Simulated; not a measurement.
We look at the surface energy of the Al(111) slab, the mean of its two faces. Reaction: 3 Al (fcc) → cell A.

A: a slab of Al (fcc, Fm-3m) cut along (111), 3 atoms, hexagonal cell of 2.86 Å (7.1 Å²), symmetry P-3m1 within 0.02 Å, 4.7 Å thick under 16 Å of vacuum, in-plane vectors held at the crystal's; planes from bottom to top: Al × 3; all atoms within 0.5 Å of the crystal's sites, in a cell too small to show a reconstruction; spin state with PBE: run without spin.

Method: PAW, neutral cells at 0 K with nuclei at rest, on structures from PBE. The program runs with its PAW set soft_1. Other levels take these structures. The lattices are those relaxed with PBE, so at other levels the solids can be strained, which adds to the spread. A dispersion term (D3(BJ), or D4 for r2SCAN) was computed beside these levels and is taken off wherever the name lacks it. Space groups of crystals are read within 0.01 Å.

Measured surface energy, not of this face alone: 1.14 J/m² (liquid surface tension extrapolated to 0 K by a phenomenological method; average over faces; as tabulated in Patra and co-workers, 2017, arXiv:1702.08515). It is no value for one ideal face, so it sets the scale and ranks no level.

Question: What do the levels (PBE, LDA, PBEsol, RPBE, r2SCAN) give beside the measured value?

Answer: 
```
Method  computed (J/m²)  computed less measured
------  ---------------  ----------------------
PBE                0.79                   -0.35
LDA                0.95                   -0.19
PBEsol             0.94                   -0.20
RPBE               0.70                   -0.44
r2SCAN             0.89                   -0.25
```

The levels shown span 0.25 J/m², from RPBE (0.70) to LDA (0.95).
